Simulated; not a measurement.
# Step by step: energy to part I (Cmce) into free I2 molecules, per molecule

We look at the energy to part I (Cmce) into free I2 molecules, per molecule. Reaction: 2 I (Cmce) → I2 (gas).

An isolated I2 molecule (singlet) in a box of 11 × 11 × 15 Å.

Method: PAW, neutral cells at 0 K with nuclei at rest, on structures from PBE+D3(BJ). The program runs with its default PAW set. Other levels take these structures. The lattices are those relaxed with PBE+D3(BJ), so at other levels the solids can be strained. The r2SCAN runs included a D4 dispersion term, which is taken off here; the LDA runs had none. Spin-orbit coupling is left out.

Total energies of the cells in eV, at zero smearing width. They compare only within one column; the weights balance every element.

```
cell      atoms  weight        r2SCAN           LDA
--------  -----  ------  ------------  ------------
I (Cmce)      4      −1  -30112.02187  -29423.38951
I2 (gas)      2      +2  -15055.57469  -14710.65189
```

r2SCAN: − (-30112.02187) + 2 × (-15055.57469) = 0.872 eV; dividing by 2 gives 0.44 eV.

LDA: − (-29423.38951) + 2 × (-14710.65189) = 2.086 eV; dividing by 2 gives 1.04 eV.

What follows from the r2SCAN value: Per mole of the reaction as written, 0.436 eV × 96.485 = 42.1 kJ.
